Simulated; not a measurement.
System: MgO2H2 (P-3m1, No. 164). Method: PBEsol (plane waves, PAW).

Numerical settings: plane-wave cutoff 520 eV, 12×12×8 k mesh (along the axes of the cell as run), Fermi–Dirac smearing 0.01 eV, scalar-relativistic PAW data made under PBE.

On both sides of the equilibrium volume: at 7.717 Å³/atom the pressure is 1.08 GPa and the direct gap at Γ 4.487 eV; at 8.032 Å³/atom they are -0.91 GPa and 4.265 eV. The fitted bulk modulus is 49.7 GPa.

Q: Work out the volume deformation potential of this gap and its pressure coefficient, in two ways.

A: a_V = dE_g/d ln V = (4.265 − 4.487)/ln(8.032/7.717) = -5.55 eV. Since dP = −B d ln V, dE_g/dP = −a_V/B = 112 meV/GPa. Straight from the pressures: (4.487 − 4.265)/(1.08 − (-0.91)) = 112 meV/GPa. At this level and over this range the gap at Γ widens under pressure.

Note: the bulk modulus comes from volumes at which shape and atoms were relaxed.
